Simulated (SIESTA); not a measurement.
**Input and output of a self-consistent single point for Mg2Sn (Fm-3m, 3 atoms in the cell) (SIESTA)**

Method of the run: SIESTA 5.4.2 with GGA PBEsol, numerical atomic orbitals DZP, PseudoDojo PBEsol standard norm-conserving potentials (rewritten from UPF to PSML).

Input:

```
# files in the folder: Mg.psml Sn.psml (PseudoDojo PBEsol standard)
SystemName  Mg2Sn
SystemLabel Mg2Sn

NumberOfAtoms                3
NumberOfSpecies              2
%block ChemicalSpeciesLabel
  1 12 Mg
  2 50 Sn
%endblock ChemicalSpeciesLabel
LatticeConstant              1.0 Ang
%block LatticeVectors
     0.000000000    3.380155000    3.380155000
     3.380155000    0.000000000    3.380155000
     3.380155000    3.380155000    0.000000000
%endblock LatticeVectors
AtomicCoordinatesFormat      ScaledCartesian
%block AtomicCoordinatesAndAtomicSpecies
     1.690077500    1.690077500    1.690077500  1
     5.070232500    5.070232500    5.070232500  1
     0.000000000    0.000000000    0.000000000  2
%endblock AtomicCoordinatesAndAtomicSpecies

XC.functional                GGA
XC.authors                   PBEsol
PAO.BasisSize                DZP
PAO.EnergyShift              0.01 Ry
MeshCutoff                   300 Ry
%block kgrid.MonkhorstPack
    9   0   0  0.5
    0   9   0  0.5
    0   0   9  0.5
%endblock kgrid.MonkhorstPack
OccupationFunction           FD
ElectronicTemperature        0.1 eV

MaxSCFIterations             150
SCF.Mixer.Method             Broyden
SCF.Mixer.Weight             0.25
SCF.Mixer.History            6
SCF.DM.Tolerance             1.0E-05
Diag.ParallelOverK           true
WriteForces                  true
```

Log, with long lists cut:

```
reinit: Reading from file input.fdf

reinit: System Name: Mg2Sn
reinit: System Label: Mg2Sn

coor:   Atomic-coordinates input format  =     Cartesian coordinates
coor:                                          (in units of alat)

siesta: Atomic coordinates (Bohr) and species
siesta:      3.19378   3.19378   3.19378  1        1
siesta:      9.58135   9.58135   9.58135  1        2
siesta:      0.00000   0.00000   0.00000  2        3

siesta: System type = bulk

initatomlists: Number of atoms, orbitals, and projectors:      3    36    48

siesta: ******************** Simulation parameters ****************************
redata: Spin configuration                          = none
redata: Time-Reversal Symmetry                      = T
redata: Number of Atomic Species                    =        2
redata: Mesh Cutoff                                 =   300.0000 Ry
redata: Net charge of the system                    =     0.0000 |e|
redata: Min. number of SCF Iter                     =        0
redata: Max. number of SCF Iter                     =      150
redata: SCF convergence failure will abort job
redata: SCF mix quantity                            = Hamiltonian
redata: Mix DM or H after convergence               =   F
redata: Recompute H after scf cycle                 =   F
redata: Mix DM in first SCF step                    =   T
redata: No kicks to SCF
redata: DM Mixing Weight for Kicks                  =     0.5000
redata: Require Harris convergence for SCF          =   F
redata: Harris energy tolerance for SCF             =     0.000100 eV
redata: Require DM convergence for SCF              =   T
redata: DM tolerance for SCF                        =     0.000010
redata: Require EDM convergence for SCF             =   F
redata: EDM tolerance for SCF                       =     0.001000 eV
redata: Require H convergence for SCF               =   T
redata: Hamiltonian tolerance for SCF               =     0.001000 eV
redata: Require (free) Energy convergence for SCF   =   F
redata: (free) Energy tolerance for SCF             =     0.000100 eV
redata: Using DFT-D3 dispersion                     =   F
redata: Using Saved Data (generic)                  =   F
redata: Method of Calculation                       = Diagonalization
redata: Electronic Temperature                      =  1160.4518 K
redata: Number of TDED substeps                     =        3
redata: Dynamics option                             = Single-point calculation
redata: Save all siesta data in one NC              =   F
redata: ***********************************************************************

%block SCF.Mixers
  Broyden
%endblock SCF.Mixers

%block SCF.Mixer.Broyden
  # Mixing method
  method broyden

  # Mixing options
  weight 0.2500
  weight.linear 0.2500
  weight.prime 0.2500
  history 6
%endblock SCF.Mixer.Broyden

DM_history_depth set to one: no extrapolation allowed by default for geometry relaxation
Size of DM history Fstack: 1
Total number of electrons:    34.000000
Total ionic charge:    34.000000

* ProcessorY, Blocksize:    1  37

* Orbital distribution balance (max,min):    36    36

k-point displ. along   1 input, could be:     0.50    0.00
k-point displ. along   2 input, could be:     0.50    0.00
k-point displ. along   3 input, could be:     0.50    0.00
 Kpoints in:          405 . Kpoints trimmed:          405

siesta: k-grid: Number of k-points = 405
siesta: k-points from Monkhorst-Pack grid
siesta: k-cutoff (effective) =    21.511 Ang
siesta: k-point supercell and displacements
siesta: k-grid:     9     0     0      0.500
siesta: k-grid:     0     9     0      0.500
siesta: k-grid:     0     0     9      0.500

diag: Algorithm                                     = D&C
diag: Parallel over k                               =   F
diag: Use parallel 2D distribution                  =   F
diag: Parallel block-size                           = 37
diag: Parallel distribution                         =     1 x     1
diag: Used triangular part                          = Lower
diag: Absolute tolerance                            =  0.100E-15
diag: Orthogonalization factor                      =  0.100E-05
diag: Memory factor                                 =  1.0000

superc: Internal auxiliary supercell:     5 x     5 x     5  =     125
superc: Number of atoms, orbitals, and projectors:    375   4500   6000

                        Single-point calculation

superc: Internal auxiliary supercell:     5 x     5 x     5  =     125
superc: Number of atoms, orbitals, and projectors:    375   4500   6000

outcell: Unit cell vectors (Ang):
        0.000000    3.380155    3.380155
        3.380155    0.000000    3.380155
        3.380155    3.380155    0.000000

outcell: Cell vector modules (Ang)   :    4.780261    4.780261    4.780261
outcell: Cell angles (23,13,12) (deg):     60.0000     60.0000     60.0000
outcell: Cell volume (Ang**3)        :     77.2396
new_DM -- step:     1
Initializing Density Matrix...

Attempting to read DM from file... Failed...
DM filled with atomic data:

InitMesh: MESH = 48 x 48 x 48 = 110592
InitMesh: Mesh cutoff (required, used) =   300.000   417.996 Ry

stepf: Fermi-Dirac step function

        iscf     Eharris(eV)        E_KS(eV)     FreeEng(eV)     dDmax    Ef(eV) dHmax(eV)
   scf:    1    -5360.934444    -5365.304277    -5365.310315  1.715356 -3.140115  4.476010
   scf:    2    -5365.530847    -5365.421548    -5365.430677  0.022989 -3.116935  3.094021
   scf:    3    -5365.563423    -5365.506406    -5365.521811  0.053536 -3.115826  0.468400
   scf:    4    -5365.515618    -5365.511886    -5365.526283  0.013222 -3.149973  0.042367
   scf:    5    -5365.512118    -5365.512010    -5365.526321  0.001297 -3.155047  0.012840
   scf:    6    -5365.512092    -5365.512051    -5365.526329  0.000587 -3.156673  0.006388
   scf:    7    -5365.512098    -5365.512075    -5365.526331  0.000376 -3.157724  0.002271
   scf:    8    -5365.512083    -5365.512079    -5365.526332  0.000122 -3.158019  0.000318
   scf:    9    -5365.512082    -5365.512080    -5365.526332  0.000025 -3.158109  0.000108
   scf:   10    -5365.512081    -5365.512081    -5365.526332  0.000006 -3.158140  0.000102

SCF Convergence by DM+H criterion
max |DM_out - DM_in|         :     0.0000064541
max |H_out - H_in|      (eV) :     0.0001017496
SCF cycle converged after 10 iterations

Using DM_out to compute the final energy and forces

siesta: E_KS(eV) =            -5365.5121

siesta: E_KS - E_eggbox =     -5365.5121

siesta: Atomic forces (eV/Ang):
     1    0.001158    0.001158    0.001158
     2   -0.001158   -0.001158   -0.001158
     3    0.000000    0.000000   -0.000000
   Tot    0.000000   -0.000000   -0.000000
   Max    0.001158
   Res    0.000946    sqrt( Sum f_i^2 / 3N )
   Max    0.001158    constrained

Stress tensor Voigt[x,y,z,yz,xz,xy] (kbar):      -21.93      -21.93      -21.93       -0.09       -0.09       -0.09
(Free)E + p*V (eV/cell)    -5364.4690
Target enthalpy (eV/cell)    -5365.5263

siesta: Program's energy decomposition (eV):
siesta: Ebs     =     -1182.895374
siesta: Eions   =      5760.618059
siesta: Ena     =       320.948772
siesta: Ekin    =      3100.832314
siesta: Enl     =     -2029.790302
siesta: Eso     =         0.000000
siesta: Edftu   =         0.000000
siesta: DEna    =        19.282040
siesta: DUscf   =         1.111716
siesta: DUext   =         0.000000
siesta: Ex      =      -954.497658
siesta: Ec      =       -62.780903
siesta: Exc     =     -1017.278561
siesta: Eharris =     -5365.512081
siesta: Etot    =     -5365.512081
siesta: FreeEng =     -5365.526332

siesta: Stress tensor (static) (eV/Ang**3):
siesta:    -0.013689   -0.000055   -0.000055
siesta:    -0.000055   -0.013689   -0.000055
siesta:    -0.000055   -0.000055   -0.013689

siesta: Cell volume =         77.239569 Ang**3

siesta: Pressure (static):
siesta:                Solid            Molecule  Units
siesta:           0.00014909          0.00014964  Ry/Bohr**3
siesta:           0.01368884          0.01373953  eV/Ang**3
siesta:          21.93194687         22.01315129  kBar
```

The run converged in 10 iterations.

The starting cell comes from a database of computed structures (which also holds hypothetical and non-ambient phases and stackings), without a prior relaxation at this level. Values carry the incompleteness of an atom-centred basis.

Cost on one core of a shared machine: roughly 30 s.
